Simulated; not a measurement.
# Pressure series in CsPbF3

The reference is CsPbF₃ in the cubic perovskite structure (space group Pm-3m, No. 221).

```yaml
crystal:
  lattice:
    - [4.81420, 0.00000, 0.00000]
    - [0.00000, 4.81420, 0.00000]
    - [0.00000, 0.00000, 4.81420]
  atoms:
    - { symbol: Cs, position: [0.50000, 0.50000, 0.50000] }
    - { symbol: Pb, position: [0.00000, 0.00000, 0.00000] }
    - { symbol: F, position: [0.00000, 0.50000, 0.00000] }
    - { symbol: F, position: [0.50000, 0.00000, 0.00000] }
    - { symbol: F, position: [0.00000, 0.00000, 0.50000] }
```

Cell and atoms are relaxed at each pressure.

Method: DFT with PBEsol, PAW potentials and a 420 eV plane-wave cutoff, no spin-orbit coupling.

Notes on the quantities. enthalpy: H = E + PV relative to the base's energy; electron mass: degenerate bands, along [100].

```
change                 enthalpy                electron mass  band gap
----------------  -------------  ---------------------------  --------
base                          –   0.21, 0.77, 0.77 mₑ (at R)   2.62 eV
pressure −2 GPa   -0.29 eV/atom   0.22, 0.83, 0.83 mₑ (at R)   2.83 eV
pressure −1 GPa   -0.14 eV/atom   0.22, 0.80, 0.80 mₑ (at R)   2.72 eV
pressure 1.8 GPa  +0.25 eV/atom   0.21, 0.72, 0.72 mₑ (at R)   2.45 eV
pressure 4.2 GPa  +0.56 eV/atom   0.20, 0.68, 0.68 mₑ (at R)   2.23 eV
pressure 9 GPa    +1.16 eV/atom   0.18, 0.62, 0.62 mₑ (at R)   1.86 eV
pressure 18 GPa   +2.20 eV/atom   0.15, 0.55, 0.55 mₑ (at R)   1.29 eV
pressure 30 GPa   +3.47 eV/atom  0.094, 0.50, 0.50 mₑ (at R)   0.67 eV
pressure 45 GPa   +4.93 eV/atom                            –      zero
pressure 60 GPa   +6.30 eV/atom                            –      zero
```

The mesh was chosen for an insulator and is coarse for the gapless case. With Pb present, leaving out spin-orbit coupling can change the band edges. Load acts through the strain it causes; cell and atoms are relaxed under it. Effective masses come from finite differences of ±0.01 Å⁻¹. Stability against distortions was not tested. Competing high-pressure phases were not computed. All final runs are without spin polarisation. Many cubic perovskites are stable only at high temperature; tilts and polar distortions were not tested. Gaps under 0.05 eV, about the width of the smearing, are given as zero. The zero or small gap of CsPbF3 under pressure 45 GPa and CsPbF3 under pressure 60 GPa can change with the level of theory.
